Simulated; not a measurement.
Consider ZnS in the wurtzite structure (space group P6_3mc, No. 186; a = 3.782 Å, c = 6.208 Å).

Perturbation: full substitution Zn → Ag, then cell and atoms are relaxed.

Levels (PAW): PBEsol (420 eV, without spin-orbit coupling); r2SCAN (500 eV, without spin-orbit coupling).

The geometry is relaxed with PBEsol.

```
Quantity           Value
---------------  -------
PBEsol pressure  0.0 GPa
```

Task: Predict the pressure from r2SCAN.

Result: The pressure goes from zero to 2.7 GPa.

Single points use the geometry relaxed with PBEsol. Their cutoffs differ, which shifts pressures a little. Stability against distortions was not tested. As relaxed here, AgS is a hypothetical phase, not in the database extracts checked. The final runs are not spin-polarised.
